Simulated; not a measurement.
TiC (Fm-3m), PBEsol, DFPT electron-phonon coupling, linearised Boltzmann equation: Condition of this run: hydrostatic pressure 30 GPa (the target of the relaxation). phonon-limited resistivity 8.28 μΩ·cm at 300 K, 14.2 μΩ·cm at 400 K, current-weighted mean free path 32 nm, Drude plasma energy 3.74 eV.

**Question.** What is the classical skin depth at 1 GHz (nonmagnetic, μ₀ = 1.257×10⁻⁶ H/m)?

**Answer.** δ = √(ρ/(π f μ₀)) = 4580 nm.

**Question.** Estimate the resistivity of a 80 nm square wire with diffuse walls from ρ ≈ ρ₀(1 + 3ℓ/4d).

**Answer.** 1 + 0.75 × 32/80 = 1.30, so ρ ≈ 10.8 μΩ·cm and a line 1 μm long has 16.8 Ω. The formula is the free-electron limit for d well above ℓ; grain boundaries add to it.

**Question.** What temperature coefficient of resistance follows, and how does it compare with 1/T?

**Answer.** (ρ₄₀₀ − ρ₃₀₀)/(100 K × ρ₃₀₀) = 7.15×10⁻³ K⁻¹, against 1/T = 3.33×10⁻³ K⁻¹ for a resistivity proportional to T. It lies higher because phonons are still being populated at 300 K; impurities would add a constant and lower it.

A metal at this level (no band gap). Only scattering by harmonic phonons is included (no impurities, grain boundaries, electron-electron scattering or thermal expansion). Spin-orbit coupling is left out. Halving the electron mesh (36x36x36) moves the resistivity by up to 2 % at 300 K, the mean free path by up to 10 %. Smearing 0.20 eV; phonons on a 6x6x6 q mesh, which this run doesn't test.
